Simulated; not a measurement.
**Run on the (001) slab of MgF2 (cut from a parent of space group no. 205; 12 atoms in the cell): self-consistent single point**

Computed with PBE (plane waves, PAW).

Input as run:

Input:
```yaml
# MgF2
crystal:
  lattice:
    - [4.941165, 0.000000, 0.000000]
    - [0.000000, 4.941165, 0.000000]
    - [0.000000, 0.000000, 20.110800]
  atoms:
    - { symbol: Mg, position: [0.000000, 0.500000, 0.437690] }
    - { symbol: Mg, position: [0.500000, 0.500000, 0.562310] }
    - { symbol: Mg, position: [0.500000, 0.000000, 0.437690] }
    - { symbol: Mg, position: [0.000000, 0.000000, 0.562310] }
    - { symbol: F, position: [0.339930, 0.160070, 0.522411] }
    - { symbol: F, position: [0.660070, 0.839930, 0.602204] }
    - { symbol: F, position: [0.160070, 0.839930, 0.397796] }
    - { symbol: F, position: [0.839930, 0.160070, 0.477584] }
    - { symbol: F, position: [0.839930, 0.339930, 0.602204] }
    - { symbol: F, position: [0.160070, 0.660070, 0.522411] }
    - { symbol: F, position: [0.660070, 0.660070, 0.477584] }
    - { symbol: F, position: [0.339930, 0.339930, 0.397796] }
basis:
  ecutwfc: 30.9 Ry
kpoints:
  mp_grid: { grid: [5, 5, 1] }
hamiltonian:
  xc: pbe
  pseudopotentials: { kind: paw }
efield:
  axis: 3
  dipole_correction: true
scf:
  occupations: { method: methfessel_paxton, width: 0.0073 Ry }
output:
  forces: true
  eigenvalues: true
```

The program printed (abridged):

```
WARN dft: RAYON_NUM_THREADS=1 ignored (pool sized by the plan → 1); use --threads N
Pseudopotentials: kind: paw
Pseudopotential: Mg, paw, valence charge 10
Pseudopotential: F, paw, valence charge 7
Crystal: 12 atoms, lattice volume = 491.007 Å³
Basis set: ecut = 420.4159175005146 eV, 9663 PW (Γ), exchange–correlation on 72×72×270 points (8 copies of the dense FFT grid, shifted against one another)
Bands: 60, of which v1, the nominal top of the filled ones, is band 48 counted from 1 (47 counted from 0)
Symmetry: 2 space group operations
k-points: 9 of 25 (time reversal used)
Initial density: superposition of atomic densities (neutral atoms: chi_scale 0, normalization atom), corrected by the library's trained network
Initial wavefunctions: pseudopotential atomic-orbital guess
Eigensolver: davidson
Functional: x = pbe(κ = 0.804, μ = 0.2195149727645171), c = pbe(β = 0.06672455060314922)
SCF iter   1: F=—  HF=-14178.340558 eV  |F-HF|=—  |Δ(HF+E_count)|=         —  Δρ=9.55e-4  dr2=3.82e-3  ethr=1.77e-3  p=0.000 e·Å  D=3.52e-5 V/Å  ΔV_dip=-0.00 eV  dr2_dipole=4.95e-9  V_vac-E_F(+/−)=5.32/5.32 eV  ⟨swp⟩=7.2  Hψ=2337  notcnv=0  defer=8
all-band conjugate gradients solve this SCF's bands
efield: sawtooth ramp at fractional position 0.9500 (placed from the atoms, in the widest stretch of the axis that holds none …
preconditioner: auto → Resta (q_TF=auto, 2.079 Å⁻¹)
SCF iter   2: F=—  HF=-14178.348463 eV  |F-HF|=—  |Δ(HF+E_count)|=   7.91e-3  S|Δr|=    0.00e0  Δρ=6.41e-4  dr2=1.28e-3  ethr=3.98e-6  p=0.000 e·Å  D=1.68e-5 V/Å  ΔV_dip=-0.00 eV  dr2_dipole=3.04e-9  V_vac-E_F(+/−)=5.29/5.29 eV  ⟨swp⟩=3.0  Hψ=1347  [...]
SCF iter   3: F=—  HF=-14178.348865 eV  |F-HF|=—  |Δ(HF+E_count)|=   4.01e-4  S|Δr|=    0.00e0  Δρ=2.14e-4  dr2=1.88e-4  ethr=1.34e-6  p=0.000 e·Å  D=2.82e-5 V/Å  ΔV_dip=-0.00 eV  dr2_dipole=2.15e-10  V_vac-E_F(+/−)=5.29/5.29 eV  ⟨swp⟩=2.0  Hψ=741  [...]
SCF iter   4: F=—  HF=-14178.349290 eV  |F-HF|=—  |Δ(HF+E_count)|=   4.26e-4  S|Δr|=    0.00e0  Δρ=8.18e-5  dr2=2.66e-5  ethr=1.96e-7  p=0.000 e·Å  D=3.76e-5 V/Å  ΔV_dip=-0.00 eV  dr2_dipole=4.81e-11  V_vac-E_F(+/−)=5.29/5.29 eV  ⟨swp⟩=2.0  Hψ=735  [...]
SCF iter   5: F=—  HF=-14178.349052 eV  |F-HF|=—  |Δ(HF+E_count)|=   2.38e-4  S|Δr|=    0.00e0  Δρ=2.88e-5  dr2=2.65e-6  ethr=2.77e-8  p=0.000 e·Å  D=3.62e-5 V/Å  ΔV_dip=-0.00 eV  dr2_dipole=3.29e-11  V_vac-E_F(+/−)=5.29/5.29 eV  ⟨swp⟩=2.0  Hψ=730  [...]
SCF iter   6: F=—  HF=-14178.349053 eV  |F-HF|=—  |Δ(HF+E_count)|=   9.91e-7  S|Δr|=    0.00e0  Δρ=1.13e-5  dr2=3.84e-7  ethr=2.76e-9  p=0.000 e·Å  D=3.52e-5 V/Å  ΔV_dip=-0.00 eV  dr2_dipole=5.00e-14  V_vac-E_F(+/−)=5.29/5.29 eV  ⟨swp⟩=2.0  Hψ=775  [...]
SCF iter   7: F=-14178.349053 eV  HF=-14178.349053 eV  |F-HF|=2.39e-9  |Δ(HF+E_count)|=   4.03e-8  S|Δr|=    0.00e0  Δρ=8.09e-7  dr2=2.14e-9  ethr=1.04e-10  p=0.000 e·Å  D=3.47e-5 V/Å  ΔV_dip=-0.00 eV  dr2_dipole=7.99e-18  V_vac-E_F(+/−)=5.29/5.29 [...]
SCF 1 converged in 7 iterations: F = -14178.349053 eV  dr2 = 2.14e-9
SCF converged after 7 iterations
Stability not checked (fill_not_monotonic)
Free energy (F): -14178.349053 eV
Harris-Foulkes:  -14178.349053 eV  (|F-HF|=2.39e-9)
Internal energy: -14178.349053 eV  (E = F + TS)
E sigma→0 (E₀):  -14178.349053 eV
Fermi energy:    -2.213600 eV
Step filling:    the computed levels leave a gap of 4.6913 eV = 47.2 smearing widths
Dipole field:    D = 0.000035 V/Å  (p = 0.000094 e·Å, saw-weighted, corrected)
Work function:   Φ+ = 5.2857 eV   Φ− = 5.2864 eV
Levels:          The Fermi level and band energies are counted from a zero that moves with the ramp; work functions are not
--- Per-component energies (eV) ---
  E_band       = -2398.567602
  E_kinetic    = 1964.022930
  E_local      = -75530.868187  (includes V_loc(G=0)·N_el)
  E_nonlocal   = 966.802487
  E_hartree    = 35908.955352
  E_xc         = -758.340229
  E_vxc        = -972.747637  (∫ρ·V_xc dr)
  E_paw        = -2775.793953  (= ΣΔE_a)
  E_vpaw       = -643.706287  (= ΣTr[D̂ρ^β])
  E_aug_tail   = 0.016640  (compensation charges beyond the density's cutoff)
  E_efield     = 0.000000  (sawtooth field / dipole correction)
  E_vefield    = 0.000000  (∫n·V_field dr)
  E_ewald      = 26046.855907
  E_smearing   = 0.000000  (= −TS)
  E_closure    = 0.000000  (closes the sum)
  Σ components = -14178.349053   (vs F -14178.349053, Δ=0.00e0)
--- Forces (eV/Å), atoms counted from 1 ---
  atom   1  Mg     1.33726087     0.31016985     0.12739750
  atom   2  Mg     1.33718691     0.31020292    -0.12827814
  atom   3  Mg    -1.33726087     0.31016985     0.12739750
  atom   4  Mg    -1.33718691     0.31020292    -0.12827814
  atom   5  F     -0.13763565     0.17625279     0.85119317
  atom   6  F     -0.07269440    -0.48638901    -0.22565721
  atom   7  F     -0.07265284    -0.48637224     0.22559404
  atom   8  F     -0.13749063     0.17613376    -0.85024972
  atom   9  F      0.07269440    -0.48638901    -0.22565721
  atom  10  F      0.13763565     0.17625279     0.85119317
  atom  11  F      0.13749063     0.17613376    -0.85024972
  atom  12  F      0.07265284    -0.48637224     0.22559404
  max |Σ_I F_I| component: 3.88e-6 eV/Å
--- Band table (eV; the first three rows and the last of 9) ---
  k-point 0: bands = ["-77.2570", "-77.2563", "-77.2562", "-77.2557", "-44.0982", "-44.0953", "-44.0951", "-44.0933", "-44.0032", "-43.9975", "-43.9915", "-43.9890", "-43.9588", "-43.9582", "-43.9491", "-43.9476", "-26.4627", "-25.9346", "-25.9201", [...]
  k-point 1: bands = ["-77.2570", "-77.2564", "-77.2562", "-77.2558", "-44.0978", "-44.0953", "-44.0951", "-44.0938", "-44.0019", "-43.9969", "-43.9922", "-43.9903", "-43.9579", "-43.9572", "-43.9500", "-43.9487", "-26.4131", "-25.9742", "-25.9080", [...]
  k-point 2: bands = ["-77.2568", "-77.2566", "-77.2561", "-77.2559", "-44.0966", "-44.0954", "-44.0952", "-44.0948", "-43.9984", "-43.9955", "-43.9941", "-43.9934", "-43.9554", "-43.9547", "-43.9524", "-43.9514", "-26.2810", "-26.1135", "-25.8386", [...]
  k-point 8: bands = ["-77.2567", "-77.2566", "-77.2560", "-77.2560", "-44.0963", "-44.0959", "-44.0952", "-44.0951", "-43.9973", "-43.9960", "-43.9955", "-43.9949", "-43.9537", "-43.9531", "-43.9527", "-43.9520", "-26.1317", "-25.9952", "-25.9884", [...]
```

The run converged in 7 iterations.

The parent crystal is a high-pressure form of MgF2, not the rutile form stable at ambient conditions. Its cell comes from a database of computed structures, without a prior relaxation at this level. The slab is cut from that crystal, and its faces are unrelaxed. Its lattice was rescaled in the plane by a random factor within 2.5 % of one. Spin polarisation is off, as suits a closed-shell insulator; a gap of a slab can lie between surface states. The Fermi level was placed in the middle of the gap, so the printed work functions are counted from mid-gap and are not ionisation energies. Forces in this geometry exceed 1 eV/Å.
